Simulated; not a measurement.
Consider this model of liquid or glassy (it is in mid-quench) Hf₁₈O₃₆H. The frame is taken from the quench, at a set temperature of 2392 K (mean kinetic temperature of the ramp that ends there 2799 K), run with the CHGNet potential and a short-range wall. O atoms were pushed apart under 1.9 Å during the dynamics, to hinder bonds among them. The volume is set by the preparation, not predicted. It is a model cell: composition and starting density were chosen by hand, and all elements were melted together. Formal charges leave 1 electron over. Levels lie close to the Fermi energy in this frame, and no moments were tried. The stretch lasted under a few ps.

```xyz
55
Lattice="8.8963 0.0000 0.0000 0.0000 8.8963 0.0000 0.0000 0.0000 8.8963" Properties=species:S:1:pos:R:3 pbc="T T T"
Hf     5.7089     7.3834     1.6120
Hf     0.6123     8.8018     1.6676
Hf     6.7614     1.7061     8.5397
Hf     3.3199     1.6499     1.1164
Hf     5.7769     5.2558     4.9757
Hf     1.9660     6.4220     5.7980
Hf     7.6293     5.9435     8.3340
Hf     0.9674     0.6326     7.2273
Hf     4.2942     8.7278     4.5213
Hf     1.1043     3.5663     8.5305
Hf     4.0786     7.9439     8.0620
Hf     0.0350     5.2935     3.0872
Hf     6.3007     4.0563     1.9517
Hf     3.0360     5.7653     1.8870
Hf     7.7085     8.0225     5.1262
Hf     2.2608     2.6665     4.4783
Hf     6.1099     2.1965     5.2519
Hf     4.7960     4.4469     8.0614
O      1.6411     4.3484     4.2729
O      3.3185     6.3454     3.9498
O      8.8191     6.3492     4.7049
O      1.2575     6.8537     1.7802
O      0.7656     8.0288     5.8358
O      4.0724     1.6179     5.2868
O      7.7522     5.4165     1.3903
O      6.5029     4.3296     8.8642
O      5.5017     2.3447     7.2377
O      1.4924     1.6673     1.8395
O      8.2604     7.9630     7.5755
O      7.4939     8.2176     1.1151
O      5.2355     8.5533     6.3925
O      8.8300     0.1744     3.6103
O      1.4178     4.3696     1.3478
O      2.0289     0.0730     0.0667
O      7.8473     1.3034     5.9680
O      3.1836     5.8349     8.3551
O      3.7259     7.8205     1.3763
O      4.5842     0.6107     0.0758
O      0.3666     5.0489     7.4945
O      3.0339     2.6230     8.2842
O      7.0170     5.7822     6.0986
O      1.4101     2.3236     6.1967
O      4.3742     3.6360     1.3296
O      5.1341     5.7112     2.4170
O      5.1215     3.6746     3.8289
O      5.9870     0.5830     4.0581
O      7.6087     4.1230     3.7969
O      5.5772     6.8489     8.7158
O      2.5014     0.3466     4.2858
O      2.8872     7.9465     6.3679
O      4.3068     4.7993     6.1154
O      8.8137     1.8891     8.5973
O      7.1118     2.2889     1.2761
O      6.1927     7.0614     4.1350
H      0.9828     0.1174     3.9801
```

Method: PBE, scalar-relativistic without spin-orbit coupling (plane waves to 420 eV, PAW). Sampling: the zone centre alone; Fermi-Dirac width 0.1 eV; no spin polarisation, though the count of electrons is odd. One k-point is coarse where levels lie close to the Fermi energy, as here: forces can move by some tenths of an eV/Å on a denser mesh.

Question: What static pressure (without the ions' kinetic part) does the frame have on this sampling and cutoff?

Answer: 6.23 GPa

Question: Give the forces on the atoms.

Answer: 
```tsv
atom	Fx	Fy	Fz
Hf1	1.45	2.96	4.87
Hf2	-2.51	-2.25	-0.71
Hf3	0.61	-5.60	-3.93
Hf4	0.05	1.48	-0.60
Hf5	-4.22	0.82	-6.70
Hf6	-1.32	-1.42	-2.63
Hf7	2.47	4.80	-3.56
Hf8	-1.26	-2.06	-1.58
Hf9	-0.50	-3.90	2.99
Hf10	2.04	-1.17	-0.73
Hf11	-2.82	-0.96	-4.02
Hf12	3.04	0.26	0.09
Hf13	-0.80	-2.41	4.40
Hf14	-0.54	1.22	0.56
Hf15	-1.06	2.07	2.38
Hf16	3.36	-7.04	2.13
Hf17	-0.97	-1.60	-0.56
Hf18	-6.39	-1.67	-2.38
O19	-1.71	3.99	-1.29
O20	-1.47	0.86	0.86
O21	1.43	-0.76	-1.78
O22	-0.21	0.62	1.33
O23	0.40	0.91	-0.28
O24	0.34	3.81	0.01
O25	0.78	1.53	1.63
O26	0.96	-1.03	-2.86
O27	0.04	3.44	-0.26
O28	0.58	1.42	1.85
O29	-1.22	-0.66	0.97
O30	0.79	0.85	0.80
O31	1.02	-1.30	1.04
O32	1.68	-0.80	-0.03
O33	0.46	0.31	1.42
O34	-0.35	0.08	-1.80
O35	-0.90	-0.32	0.54
O36	0.66	-0.53	0.95
O37	0.88	-2.10	1.86
O38	4.48	2.68	0.73
O39	0.05	0.45	0.25
O40	-1.89	1.77	0.57
O41	3.88	1.04	7.60
O42	0.23	0.37	0.02
O43	-1.09	-0.60	-1.37
O44	0.12	-0.03	-1.82
O45	1.28	-2.47	0.46
O46	3.04	2.16	-1.78
O47	-1.78	-1.01	-0.48
O48	2.17	-3.18	-2.75
O49	-4.58	1.63	-3.45
O50	1.72	0.40	1.94
O51	-1.43	-0.13	2.41
O52	1.06	0.29	-1.29
O53	-1.01	2.00	5.53
O54	-0.18	0.47	-1.60
H55	-0.87	0.29	0.07
```
(forces in eV/Å)
